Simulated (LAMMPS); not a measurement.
Atomistic model of a symmetric tilt boundary about [001] in Ni (fcc), boundary plane (13 6 0) of one grain on (13 -6 0) of the other.

All values are model results, not measurements: classical force field (static), pair style eam, the elements' _smf7.eam files (smf7) (LAMMPS).

```json
{
  "boundary energy (lowest found)": "1.54 J/m²",
  "excess_volume": "0.38 Å",
  "Σ": "205",
  "rotation_about_the_axis": "49.55 °",
  "disorientation (full cubic symmetry)": "40.45 °",
  "largest_excess_energy_of_an_atom": "0.46 eV",
  "lattice constant at 0 K": "3.520 Å",
  "cost": "around 4 core-minutes (rough)"
}
```

Potential: the _smf7.eam files of the LAMMPS distribution; the Cu file's header cites Foiles, Phys Rev B 32, 7685 (1985).
